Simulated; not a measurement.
Base system: PbGeO₃ in the cubic perovskite structure (space group Pm-3m, No. 221; a = 3.841 Å; a cell from a computed database, its experimental status unchecked).

Computed with plane-wave PAW DFT at the PBEsol level (unnamed code 420 eV), spin-orbit coupling left out.

Before the change:

- Pressure = 0.0 GPa

One thing is altered: the cell is scaled by 1.0255 in all directions, atoms relaxed at fixed cell.

Q: What does the calculation give for the energy relative to the base after the change?

A: The energy rises by 33 meV/atom.

Q: What does the calculation give for the pressure after the change?

A: The pressure goes from zero to -11.1 GPa.

The mesh was chosen for an insulator and is coarse for the gapless case. The cells carry an imposed strain or load. No phonon test of stability was made. The final runs are not spin-polarised. Many cubic perovskites are stable only at high temperature; tilts and polar distortions were not tested.
